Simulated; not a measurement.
## Mg2Si: response to strain

Consider Mg$_{2}$Si (space group Fm-3m, No. 225).

```yaml
crystal:
  lattice:
    - [0.00000, 3.18221, 3.18221]
    - [3.18221, 0.00000, 3.18221]
    - [3.18221, 3.18221, 0.00000]
  atoms:
    - { symbol: Si, position: [0.00000, 0.00000, 0.00000] }
    - { symbol: Mg, position: [0.25000, 0.25000, 0.25000] }
    - { symbol: Mg, position: [0.75000, 0.75000, 0.75000] }
```

Cartesian axes are those of the cell as printed.

Strains are applied to the cell and any free atomic positions relax; under biaxial strain the out-of-plane vector relaxes too; under stress the whole cell relaxes.

Computed with PBE (plane waves to 420 eV, PAW, without spin-orbit coupling), earlier PAW set.

Notes on the quantities. pressure: mean of the normal stresses, compression positive.

```tsv
variant	pressure	gap character	smallest direct gap	band gap
base	0.0 GPa	indirect, Γ → X	1.84 eV	0.22 eV
biaxial strain −3.77 %, plane normal [111], relaxed out of plane	3.7 GPa	–	–	zero
biaxial strain −0.74 %, plane normal [111], relaxed out of plane	0.64 GPa	indirect, Γ → F	1.87 eV	0.18 eV
biaxial strain −0.73 %, plane normal [111], relaxed out of plane	0.63 GPa	indirect, Γ → F	1.87 eV	0.18 eV
isotropic strain +5.53 %	-6.26 GPa	indirect, Γ → X	0.93 eV	0.17 eV
uniaxial stress, 2 GPa tension along x	–	indirect, Γ → X	1.73 eV	0.17 eV
```

A case with no gap was solved on a k-mesh chosen for an insulator, which is coarse for it. Beyond what the load breaks, stability against distortions was not tested. All final runs are without spin polarisation. A zero or small gap of Mg2Si can be the functional's error rather than a property of the material. k-point labels follow each cell's own Brillouin zone.

The program is a code for electronic structure.
